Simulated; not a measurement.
Base system: CsPbCl3 in the cubic perovskite structure (space group Pm-3m, No. 221; a = 5.7356 Å). Axes: x, y, z lie along the cube axes.

Levels (PAW): PBE (420 eV, no spin-orbit coupling); HSE06 (420 eV, spin-orbit coupling left out).

Its gap is 2.21 eV with PBE and 2.93 eV with HSE06.

Perturbation: the cell is stretched by 5.30 % along y with no lateral relaxation; the atoms relax in the strained cell.

With PBE the gap becomes 2.16 eV.

Problem. If the HSE06 correction stayed the same, what would the HSE06 gap be, and what does the HSE06 run give?

Solution. A rigid correction of +0.72 eV gives 2.88 eV. The HSE06 run gives 2.90 eV, so the two effects roughly add.

Single points use the geometry relaxed with PBE. The hybrid gap comes from the SCF mesh plus the semilocal run's edge points and a few special points and is an upper bound. With Pb present, leaving out spin-orbit coupling can change the band edges. No phonon test of stability was made. Many cubic perovskites are stable only at high temperature; tilts and polar distortions were not tested. This is not the structure that CsPbCl3 has at room temperature and ambient pressure.
